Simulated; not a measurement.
Start of a relaxation of (AlN)8/(GaN)2 wurtzite (0001) superlattice on AlN:

```xyz
20
Lattice="3.1302 0.0000 0.0000 -1.5651 2.7108 0.0000 0.0000 0.0000 25.4147" Properties=species:S:1:pos:R:3 pbc="T T T"
Al     0.0000     1.8072     0.0000
N      0.0000     1.8072     1.8869
Al     1.5651     0.9036     2.5092
N      1.5651     0.9036     4.3962
Al     0.0000     1.8072     5.0184
N      0.0000     1.8072     6.9054
Al     1.5651     0.9036     7.5277
N      1.5651     0.9036     9.4146
Al     0.0000     1.8072    10.0369
N      0.0000     1.8072    11.9238
Al     1.5651     0.9036    12.5461
N      1.5651     0.9036    14.4331
Al     0.0000     1.8072    15.0554
N      0.0000     1.8072    16.9423
Al     1.5651     0.9036    17.5646
N      1.5651     0.9036    19.4515
Ga     0.0000     1.8072    20.1138
N      0.0000     1.8072    22.1219
Ga     1.5651     0.9036    22.7842
N      1.5651     0.9036    24.7924
```

These are PBE (plane waves to 420 eV, PAW) values and carry that method's errors. Scalar-relativistic, without spin–orbit coupling. Its k-point mesh 9×9×1, Fermi–Dirac width 0.01 eV.

Held fixed: cell quantities a, b, angles; free forces relaxed under 0.02 eV/Å.

Task: What does it relax into, and how much energy is released?

Result: The energy falls by 0.057 eV, and the end has space group P3m1, which the start had and the run cannot lower.

```xyz
20
Lattice="3.1302 0.0000 0.0000 -1.5651 2.7108 0.0000 0.0000 0.0000 25.4047" Properties=species:S:1:pos:R:3 pbc="T T T"
Al     0.0000     1.8072    -0.0286
N      0.0000     1.8072     1.8836
Al     1.5651     0.9036     2.4841
N      1.5651     0.9036     4.3950
Al     0.0000     1.8072     4.9954
N      0.0000     1.8072     6.9062
Al     1.5651     0.9036     7.5067
N      1.5651     0.9036     9.4175
Al     0.0000     1.8072    10.0179
N      0.0000     1.8072    11.9287
Al     1.5651     0.9036    12.5291
N      1.5651     0.9036    14.4399
Al     0.0000     1.8072    15.0405
N      0.0000     1.8072    16.9514
Al     1.5651     0.9036    17.5497
N      1.5651     0.9036    19.4602
Ga     0.0000     1.8072    20.1438
N      0.0000     1.8072    22.1225
Ga     1.5651     0.9036    22.7988
N      1.5651     0.9036    24.7859
```
